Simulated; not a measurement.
The parent structure is Si in the diamond structure (space group Fd-3m, No. 227; a = 5.434 Å). Axes: x, y, z lie along the cube axes.

It is then changed as follows: the cell is compressed by 0.77 % along y with no lateral relaxation, atoms relaxed at fixed cell.

Levels (PAW): PBEsol (420 eV, without spin-orbit coupling); HSE06+SOC (420 eV, with spin-orbit coupling).

The geometry is relaxed with PBEsol.

| Quantity | Value |
|---|---|
| PBEsol lowest conduction level above the VBM at special points | M 0.51 eV; X 0.57 eV; S₀ 0.99 eV; Γ 2.47 eV |
| PBEsol valence-band top at Γ | 0.00, -0.05, -0.05 eV |

Question: How does going to HSE06+SOC change the lowest conduction level above the VBM at special points and valence-band top at Γ?

Answer: The lowest conduction level above the VBM at special points changes from M 0.51 eV; X 0.57 eV; S₀ 0.99 eV; Γ 2.47 eV to M 1.17 eV; X 1.24 eV; S₀ 1.69 eV; Γ 3.24 eV; the valence-band top at Γ (three highest Kramers pairs, from the VBM) becomes 0.00, -0.05, -0.09 eV (PBEsol: 0.00, -0.05, -0.05 eV).

Single points use the geometry relaxed with PBEsol. The hybrid gap comes from the SCF mesh plus the semilocal run's edge points and a few special points and is an upper bound. The spin-orbit shifts are approximate. The levels and masses belong to the bands next to the band gap. The cells carry an imposed strain or load. No phonon test of stability was made. k-point labels follow each cell's own Brillouin zone.
